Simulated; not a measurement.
The slab is Si(100) 2x1 dimer surface, one row of 4 dimers, 5 layers, bottom layer H-capped and fixed, every top atom capped by H; cell 7.7 x 15.3 Å; one H replaced by OH; about 5 Å thick over the host's atoms, 24 atoms held; the lower dihydride is canted and the layers over it are shifted sideways by a few tenths of an Å, alike in all states. Method: PBE-D3(BJ) (plane waves to 420 eV, PAW). k mesh 2 x 1 x 1. The slab states were run without spin polarisation. No Hubbard U. Results hold for this slab, coverage and mesh. Energies are static: no zero-point or thermal part. Each state was relaxed from one prepared geometry.

One TiCl4 a cell is brought to Si(100)-2x1:H with one OH. Relaxed result near the molecule:

```
atom    x (Å)  y (Å)   z (Å)
------  -----  -----  ------
H(30)   8.821  4.396   9.022
H(31)   4.613  4.346   9.009
H(60)   8.831  8.385   9.027
O(63)   4.741  8.545   9.121
H(64)   4.902  9.472   9.382
Ti(a0)  5.168  7.328  10.930
Cl(a1)  5.552  9.403  11.709
Cl(a2)  5.603  6.286  12.821
Cl(a3)  6.711  6.351   9.669
Cl(a4)  3.119  6.533  10.596
```

Q: What is the adsorption energy against the free TiCl4 and the slab before, and how much of it is dispersion?

A: -0.71 eV (negative: bound); the D3 term gives -0.66 eV of it. Bonds to the surface: O(63)-Ti(a0) 2.22 Å.
